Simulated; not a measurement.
The reference is Ge (space group P6_3/mmc, No. 194; a = 4.067 Å, c = 13.336 Å; a cell from a computed database, its experimental status unchecked). Axes: x lies along a and z along c of the hexagonal cell.

(Cell as relaxed with PBE.)

Levels (PAW, earlier PAW set): PBE (420 eV, without spin-orbit coupling); PBEsol (420 eV, no SOC).

Each level relaxes its own structure.

```csv
base,PBE,PBEsol
volume per atom,23.88 Å³,22.82 Å³
lattice parameter a,4.067 Å,4.005 Å
band gap,zero,zero
```

It is then changed as follows: biaxial strain +4.69 %, plane normal [001], relaxed out of plane (Cartesian); in-plane vectors clamped, the third vector and the atoms free.

```json
[
 {"quantity": "pressure (mean of the normal stresses, compression positive)", "PBE": "-3.7 GPa", "PBEsol": "(withheld)"},
 {"quantity": "volume per atom", "PBE": "25.84 Å³", "PBEsol": "(withheld)"},
 {"quantity": "band gap", "PBE": "zero", "PBEsol": "(withheld)"}
]
```

What does PBEsol give?


- pressure (mean of the normal stresses, compression positive), PBEsol: -4.2 GPa
- volume per atom, PBEsol: 24.65 Å³
- band gap, PBEsol: zero

PBE's pressure lies 0.5 GPa above PBEsol's; PBE's volume per atom lies 1.19 Å³ above PBEsol's (4.8 %); the two agree on the band gap. Neither level is exact; PBEsol is the comparison here, not a measurement.

A case with no gap was solved on a k-mesh chosen for an insulator, which is coarse for it. No phonon test of stability was made. Gaps under 0.05 eV, about the width of the smearing, are given as zero. This is not the structure that Ge has at room temperature and ambient pressure. The zero or small gap of Ge can change with the level of theory.
